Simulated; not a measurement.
## Effect of two layers a cell, second shifted by [1/3, 1/3], start P6_3/mmc on C

Base system: C in the graphite type structure (space group P6_3/mmc, No. 194; a = 2.465 Å, c = 6.729 Å).

It is then changed as follows: the layers are restacked (two layers a cell, second shifted by [1/3, 1/3], start P6_3/mmc, shifts in units of the in-plane vectors, taken at an acute angle to each other) and relaxed. This shift gives the AB stacking that graphite already has, so the crystal is the base itself and its properties must stay the same.

The values are results of plane-wave PAW DFT at the PBE-D3(BJ) level (unnamed code 420 eV), no spin-orbit coupling, not measurements. Γ-centred 15×15×5 mesh, Fermi–Dirac width 0.05 eV.

The volume per atom is still 8.85 Å³ and the lattice parameter a remains 2.465 Å. The c/a ratio stays 2.730 and the shortest interatomic distance remains 1.423 Å. The energy stays the same and the band gap stays zero. The gap between layers comes out as 3.36 Å and the layer repeat distance comes out as 3.36 Å.

Relaxations can't break the symmetry they start with, and stability was not tested. Whether a small gap is open or closed can change with the level of theory.
